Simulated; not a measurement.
Data:

```
CELL_PARAMETERS angstrom
      4.12175     0.00000     0.00000
      0.00000     4.12175     0.00000
      2.06087    -2.06087     3.11888
ATOMIC_POSITIONS crystal
  Sb 0.00000 0.00000 0.00000
  In 0.50000 0.50000 0.00000
```

No spin polarisation.

The values are results of plane-wave PAW DFT at the r2SCAN level (unnamed code 500 eV), no SOC, not measurements. Settings: 13×13×13 k-points, 0.05 eV Fermi–Dirac smearing.

Task: Predict the pressure (mean of the three normal stresses, which are not equal here), band gap and space group.

Result: The pressure is 4.7 GPa, the band gap comes out as zero and the space group is I4/mmm (No. 139).

No symmetry-breaking start was tried, so stability is untested. The cell is rocksalt InSb, not the zinc-blende phase found at ambient conditions. It was compressed in the plane and relaxed along the normal, so the stress is 7.0 GPa along both in-plane axes and about zero along the normal.
